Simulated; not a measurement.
**Migration barriers: interstitial H in bixbyite In2O3, charge state -1**

Consider interstitial H in bixbyite In2O3, charge state -1. Computed with PBE, PAW (plane waves to 420 eV).

Settings: 80 host sites, the relaxed PBE lattice, one k-point at (0.250, 0.250, 0.250), smearing 0.01 eV, spin-restricted, no image-charge correction. Energies are static. The charge state is imposed; whether it is stable for some Fermi level was not computed. H is bonded to O at all the sites and saddles below, so it moves as a proton, with the two added electrons in the host's states above the valence band: these are not barriers of a hydride ion. Sites that were not tried may lie lower.

Barriers: single points on a 2×2×2 k-point mesh shifted by half a step at the bands' geometries.

```json
[
 {"Route": "one H atom jumps by itself", "Start site over the lowest site run (eV)": "0.00", "Hop (Å)": "2.01", "Forward barrier (eV)": "0.70", "Backward barrier (eV)": "0.08", "Neighbours at the start": "O at 1.00, O at 1.80 Å", "Neighbours at the saddle": "In at 2.18; O at 0.98, O at 2.01 Å", "Saddle order": "not checked", "Forward, on the band's own sampling (eV)": "0.71"},
 {"Route": "several atoms move together, H the farthest", "Start site over the lowest site run (eV)": "0.62", "Hop (Å)": "1.61", "Forward barrier (eV)": "0.37", "Backward barrier (eV)": "0.37", "Neighbours at the start": "In at 2.16; O at 0.98, O at 2.05 Å", "Neighbours at the saddle": "In at 2.06, In at 2.08; O at 1.23, O at 1.24 Å", "Saddle order": "not checked", "Forward, on the band's own sampling (eV)": "0.36"},
 {"Route": "several atoms move together, H the farthest", "Start site over the lowest site run (eV)": "0.62", "Hop (Å)": "1.62", "Forward barrier (eV)": "0.37", "Backward barrier (eV)": "0.37", "Neighbours at the start": "In at 2.16; O at 0.98, O at 2.05 Å", "Neighbours at the saddle": "In at 2.06, In at 2.08; O at 1.23, O at 1.24 Å", "Saddle order": "not checked", "Forward, on the band's own sampling (eV)": "0.36"}
]
```

Paths come from CI-NEB runs.   A further band (several atoms move together, H the farthest, 3.11 Å) gave 0.75 eV forward on its own sampling, 0.75 eV above the lowest site run, but a shoulder points to a second hump between its images, so it is not taken as a result.
